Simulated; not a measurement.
zinc blende ZnS, (110) cell, strained to BeTe (held in plane at the lattice of BeTe): strain +4.05 and +4.03 % in plane, -2.43 % along the normal after relaxing.

```yaml
crystal:
  lattice:
    - [4.00514, 0.00000, 0.00000]
    - [0.00000, 5.66318, 0.00000]
    - [0.00000, 0.00000, 3.75555]
  atoms:
    - { symbol: Zn, position: [0.00000, 0.00415, 0.00000] }
    - { symbol: S, position: [0.50000, 0.24585, 0.00000] }
    - { symbol: Zn, position: [0.50000, 0.50415, 0.50000] }
    - { symbol: S, position: [0.00000, 0.74585, 0.50000] }
```

Values marked by level come from PBE (plane waves to 420 eV, PAW); r2SCAN (plane waves to 500 eV, PAW); PBE with spin-orbit coupling (plane waves to 420 eV, PAW); HSE06 (plane waves to 420 eV, PAW). Geometries and values that name no level are of the first. Values not marked SOC have no spin–orbit coupling; PBE gaps are too small against experiment. Its k-point mesh 8×6×8, Fermi–Dirac width 0.01 eV. HSE06 ran on meshes of its own (5×4×5); its edges and gaps are taken over the mesh and over extra points off it, mostly where PBE has its edges.

All levels ran on one geometry.

| level | mesh | gap (eV) | valence edge over the mean potential (eV) | conduction edge (eV) |
|---|---|---|---|---|
| PBE | 8×6×8 | 1.53 | 1.90 | 3.43 |
| r2SCAN | 8×6×8 | 2.05 | 1.63 | 3.68 |
| HSE06 | 5×4×5 | 2.70 | 1.19 | 3.90 |
| PBE+SOC | 8×6×8 | 1.53 | 1.90 | 3.43 |
